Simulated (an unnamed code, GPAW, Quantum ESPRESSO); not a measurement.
**RbAs2Rh2 (I4/mmm, 5 atoms in the cell) computed with different codes at matched settings**

Self-consistent single point, at a second geometry (lattice scaled by 0.98). First geometry:

```
Rb(AsRh)2
1.0
   -2.00724     2.00724     7.01974
    2.00724    -2.00724     7.01974
    2.00724     2.00724    -7.01974
Rb As Rh
1 2 2
Cartesian
  0.00000   0.00000   0.00000
  0.00000   0.00000   4.87647
  0.00000   0.00000   9.16301
  0.00000   2.00724   3.50987
  2.00724   0.00000   3.50987
```

Shared settings, as the unnamed code writes them: kpoints.mp_grid.grid = 6 6 6; scf.occupations.method = gaussian; scf.occupations.width = 0.1 eV. Potentials and cutoffs stand in the table.

| code | model | ΔF from the first geometry (meV/atom) | pressure (GPa) | largest force (eV/Å) | cutoff |
|---|---|---|---|---|---|
| GPAW | PBEsol, GPAW PAW datasets PBEsol (made by gpaw-setup) | 18.3 | 5.71 | 1.067 | 600 eV |
| Quantum ESPRESSO | PBEsol, GBRV 1.5 ultrasoft (PBESOL) pseudopotentials | 16.1 | 4.92 | 1.053 | 40 Ry |
| unnamed code | PBEsol, PAW files made with PBE | 9.7 | 4.58 | 0.866 | default |

For Quantum ESPRESSO (by 0.6 GPa) the energy change implies a higher mean pressure, against the two pressures, than for the other programs: a sign of finite-basis (Pulay) stress.

On the unnamed code's run: spin polarisation is off; with an odd number of electrons in the cell that forces a metal, and a magnetic state may lie lower.

The spread over the programs that give each value: ΔF from the first geometry within 8.6 meV/atom; pressure within 1.13 GPa; largest force within 0.201 eV/Å.

The unnamed code's pressure is given at a fixed set of plane waves, as the other plane-wave codes print theirs; with its correction for the finite basis it is 4.62 GPa.

The starting cell comes from a database of computed structures (which also holds hypothetical and non-ambient phases and stackings), without a prior relaxation at this level. For this run, on top of that: lattice scaled by 0.98.

Left out of this page: Elk (not drawn, or without a comparable value); FLEUR (with a known weakness of the program); SIESTA (unsound by tests on forces, stress, charge or solver warnings).

Keys are those of the unnamed code.
